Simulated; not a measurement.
Structures of equal composition on the (111) surface of silicon (Si plane on top): (√3x√3)R30° Al adatom at H3; (√3x√3)R30° Al adatom at T4. The slabs share one bottom face, and each structure is named by its start. These are constructed structures in small cells; real faces may alloy, dewet or reconstruct in larger ones, and not all known structures of the face are among them. Slabs of about 13 Å with all that they carry, Fermi-Dirac smearing of 0.025 eV. Bottom of the slabs: F caps. Relaxed from the named starts with such symmetry as they have, on meshes of like density; energies extrapolated to zero smearing; no spin-orbit coupling, no U. Spin-polarised runs, if any, are marked in brackets, and their order is one that fits the cell; the others ran without spin. Where a second, spin-polarised start was run, the lower counts.

All values below come from HSE06, at the PBE geometry (plane waves to 420 eV, PAW).

**Question.** Order them by energy per 1x1 cell (lowest first) at the level HSE06, at the PBE geometry.

**Answer.** (√3x√3)R30° Al adatom at T4 (0.000 eV, gap 1.10 eV on the mesh), (√3x√3)R30° Al adatom at H3 (0.128 eV, gap 0.81 eV on the mesh)
